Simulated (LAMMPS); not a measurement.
Size series of Si (diamond structure), shape film, axis or normal [111]: energies at 0 K of the shapes as cut and relaxed, without annealing. The films are periodic in the plane, with the same number of surface atoms in each; only the thickness grows (nominally 12, 20 and 30 Å).

Method: classical MD, pair style tersoff, file SiCGe.tersoff (SiCGe.tersoff-Si(D)-Ge), run in LAMMPS.

```tsv
atoms	energy above bulk
384	0.313 eV/atom
768	0.158 eV/atom
1152	0.106 eV/atom
```
